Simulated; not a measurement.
Given:

End structure of a W vacancy (middle of the slab) in a 3x3 cell of the 1x1 (110) surface of bcc W:

```xyz
35
Lattice="8.2730 0.0000 0.0000 -2.7577 7.7999 0.0000 0.0000 0.0000 26.0000" Properties=species:S:1:pos:R:3 pbc="T T T"
W      0.9192     1.3000     9.6951
W      0.0000     3.8999     9.6951
W     -0.9192     6.4999     9.6951
W      3.6769     1.3000     9.6951
W      2.7577     3.8999     9.6951
W      1.8385     6.4999     9.6951
W      6.4346     1.3000     9.6951
W      5.5153     3.8999     9.6951
W      4.5961     6.4999     9.6951
W     -0.9196     2.5865    11.8404
W     -1.8381     5.2134    11.8404
W      2.7451    -0.0048    11.8404
W      1.8200     2.5739    11.8509
W      0.9160     5.2022    11.8447
W      5.5279     0.0048    11.8404
W      4.5993     2.5977    11.8447
W      3.6953     5.2259    11.8509
W      0.9052     1.2801    14.0638
W      0.0010     3.8909    14.0929
W     -0.9168     6.4982    14.0822
W      3.6680     1.2979    14.0929
W      2.7577     3.8999    14.0926
W      1.8473     6.5020    14.0929
W      6.4322     1.3017    14.0822
W      5.5143     3.9090    14.0929
W      4.6102     6.5198    14.0638
W      0.0000     0.0000    16.2310
W     -0.9216     2.6013    16.2684
W     -1.8361     5.1986    16.2684
W      2.7597    -0.0017    16.2684
W      1.8217     2.5763    16.2420
W      0.9218     5.1981    16.2623
W      5.5133     0.0017    16.2684
W      4.5935     2.6018    16.2623
W      3.6937     5.2236    16.2420
```

Set-up: 35 atoms, 6.6 Å thick at the start (thin: gaps and levels are the slab's own); mesh 4x4x1; 0.1 eV smearing; dipole correction on; 9 atoms held, the rest relaxed; start symmetry kept, larger cells not searched; no spin, no spin-orbit, no U.

Q: What is the computed work function of the top face (PBE run with an electronic-structure code)?

A: 4.77 eV

Q: Estimate the change of the step from the bottom to the top vacuum level, against the clean slab that PBE returns for this input.

A: -0.080 eV

Q: What change of the work function does PBE give?

A: -0.054 eV

Q: What is the computed formation energy against bcc W (PBE)?

A: 284 kJ/mol
